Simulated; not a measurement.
```yaml
crystal:
  lattice:
    - [3.39361, 0.00000, 0.00000]
    - [-1.69680, 2.93895, 0.00000]
    - [0.00000, 0.00000, 27.85358]
  atoms:
    - { symbol: B, position: [0.00000, 0.00000, 0.99988] }
    - { symbol: As, position: [0.00000, 0.00000, 0.07535] }
    - { symbol: B, position: [0.66667, 0.33333, 0.10047] }
    - { symbol: As, position: [0.66667, 0.33333, 0.17510] }
    - { symbol: B, position: [0.33333, 0.66667, 0.20005] }
    - { symbol: As, position: [0.33333, 0.66667, 0.27479] }
    - { symbol: B, position: [0.00000, 0.00000, 0.29974] }
    - { symbol: As, position: [0.00000, 0.00000, 0.37444] }
    - { symbol: B, position: [0.66667, 0.33333, 0.39943] }
    - { symbol: As, position: [0.66667, 0.33333, 0.47490] }
    - { symbol: B, position: [0.00000, 0.00000, 0.50001] }
    - { symbol: As, position: [0.00000, 0.00000, 0.57459] }
    - { symbol: B, position: [0.33333, 0.66667, 0.59961] }
    - { symbol: As, position: [0.33333, 0.66667, 0.67499] }
    - { symbol: B, position: [0.00000, 0.00000, 0.70017] }
    - { symbol: As, position: [0.00000, 0.00000, 0.77550] }
    - { symbol: B, position: [0.33333, 0.66667, 0.80063] }
    - { symbol: As, position: [0.33333, 0.66667, 0.87526] }
    - { symbol: B, position: [0.66667, 0.33333, 0.90021] }
    - { symbol: As, position: [0.66667, 0.33333, 0.97490] }
```

Level of theory: PBE (plane waves to 420 eV, PAW). No spin–orbit coupling; PBE gaps are too small against experiment. Its k-point mesh 9×9×2, Fermi–Dirac width 0.01 eV.

Question: Which polytype is this, and how does it compare with the cubic form?

Answer: BAs 10H (hccchchhcc), stacking ACBACABABC, hexagonality 40 %, space group P3m1 (a stacking that need not occur in nature); +2.0 meV/atom against 3C, layer spacing over a = 0.8208 (ideal 0.8165).
